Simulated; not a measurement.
A stack in vacuum: 3 layers of TiSe2, started at parallel, no shift (TiSe2 octahedral (1T); facing atoms over hollows or bridges).

The numbers are results of PBE+D3(BJ) (plane waves to 420 eV, PAW), not measurements. Scalar-relativistic, without spin–orbit coupling; the runs are not spin-polarised. Its k-point mesh 15×15×1, Fermi–Dirac width 0.05 eV. A dipole correction is on.

Task: Predict its spacing.

Result: The gap between facing atomic planes is 2.81, 2.81 Å, the step of the vacuum level across the stack (top less bottom) is 0.00 eV and the work functions of the lower and upper faces is 5.34 and 5.34 eV.
